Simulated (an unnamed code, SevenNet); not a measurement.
## SrO2 (I4/mmm, No. 139; structure not from a measured cell): c axis length by level of theory

No measured value is used here.

```tsv
level (code)	value (Å)
SevenNet-0 (SevenNet)	6.793
LDA (unnamed code)	___
PBE (unnamed code)	___
PBE-D3(BJ) (unnamed code)	___
PBE-D4 (unnamed code)	6.725
r²SCAN (unnamed code)	6.673
r²SCAN-D4 (unnamed code)	6.651
r²SCAN+rVV10 (unnamed code)	6.626
HSE06 (unnamed code)	6.698
```

Problem. Fill in the missing entries.

Solution. 
- LDA (unnamed code), value (Å): 6.462
- PBE (unnamed code), value (Å): 6.814
- PBE-D3(BJ) (unnamed code), value (Å): 6.706

SevenNet-0, LDA, PBE, PBE-D3(BJ), PBE-D4, r²SCAN, r²SCAN-D4, r²SCAN+rVV10, HSE06: the relaxation could not lower the start's symmetry, so the cell can be a saddle point above a distorted one. K meshes differ between the levels. The unnamed code's density-functional and Hartree–Fock values are scalar-relativistic unless marked +SOC, with PAW data made under PBE.

Machine-learned potentials (SevenNet-0) are trained on DFT data, which may include these solids.
